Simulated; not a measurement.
Consider PtGe (space group Pnma, No. 62).

```xyz
8
Lattice="5.8187 0.0000 0.0000 0.0000 3.7571 0.0000 0.0000 0.0000 6.1752" Properties=species:S:1:pos:R:3 pbc="T T T"
Pt     5.8058     0.9393     1.1881
Pt     2.8965     0.9393     1.8995
Pt     0.0129     2.8178     4.9871
Pt     2.9222     2.8178     4.2756
Ge     1.0842     0.9393     3.6338
Ge     3.9936     0.9393     5.6290
Ge     4.7345     2.8178     2.5414
Ge     1.8251     2.8178     0.5462
```

Cartesian axes are those of the cell as printed.

All numbers come from PBE/PAW, no spin-orbit coupling.

Base values:

The pressure is 0.0 GPa.

It is then changed as follows: the symmetric strain tensor [0.0089 -0.0108 -0.0021; -0.0108 0.0052 0.0037; -0.0021 0.0037 -0.0200]; the atoms relax in the strained cell.

Estimate the effect on the pressure, largest internal atomic displacement and energy relative to the base.

The pressure (mean of the normal stresses, compression positive) goes from zero to 0.9 GPa; the largest internal atomic displacement comes out as 0.019 Å; the energy increases by 4.1 meV/atom.

Without a gap, meshes like the base's 8×12×8 leave anisotropic stresses uncertain by several tenths of a GPa, and small strain energies with them. Whether these cells are dynamically stable was not tested. All final runs are without spin polarisation.
